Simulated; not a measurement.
Base system: Li2S in the anti-fluorite structure (space group Fm-3m, No. 225; a = 5.706 Å). Axes: x, y, z lie along the cube axes.

Structures relaxed with plane-wave PAW DFT at the PBE level (unnamed code 420 eV), without spin-orbit coupling.

Base:

Simulated powder pattern, Co Kα, λ = 1.79026 Å (kinematic, ideal powder, no thermal factors, no anomalous dispersion; the 10 strongest lines at most, above 2 %, up to 2θ = 90°):

| 2θ (°) | I/Imax (%) | hkl |
|---|---|---|
| 31.53 | 100 | (111) |
| 36.57 | 23 | (200) |
| 52.69 | 53 | (220) |
| 62.71 | 35 | (311) |
| 65.84 | 4.4 | (222) |
| 77.74 | 8.3 | (400) |
| 86.29 | 15 | (331) |
| 89.11 | 6.4 | (420) |

After one change:

Simulated powder pattern, Co Kα, λ = 1.79026 Å (kinematic, ideal powder, no thermal factors, no anomalous dispersion; the 10 strongest lines at most, above 2 %, up to 2θ = 90°):

```json
[
 {"2θ (°)": "31.47", "I/Imax (%)": "34"},
 {"2θ (°)": "31.65", "I/Imax (%)": "100"},
 {"2θ (°)": "36.66", "I/Imax (%)": "31"},
 {"2θ (°)": "52.69", "I/Imax (%)": "36"},
 {"2θ (°)": "52.92", "I/Imax (%)": "35"},
 {"2θ (°)": "62.68", "I/Imax (%)": "12"},
 {"2θ (°)": "62.89", "I/Imax (%)": "23"},
 {"2θ (°)": "62.99", "I/Imax (%)": "12"},
 {"2θ (°)": "77.94", "I/Imax (%)": "11"},
 {"2θ (°)": "86.73", "I/Imax (%)": "10.0"}
]
```

**Question.** Name the change that was made.
A. biaxial strain −0.42 %, plane normal [111], relaxed out of plane
B. biaxial strain +1.25 %, plane normal [111], relaxed out of plane
C. biaxial strain +0.42 %, plane normal [111], relaxed out of plane
D. biaxial strain −2.50 %, plane normal [111], relaxed out of plane

**Answer.** A, biaxial strain −0.42 %, plane normal [111], relaxed out of plane. Its volume per atom is 15.38 Å³ against 15.48 Å³, and its space group is R-3m (No. 166).

Whether these cells are dynamically stable was not tested.
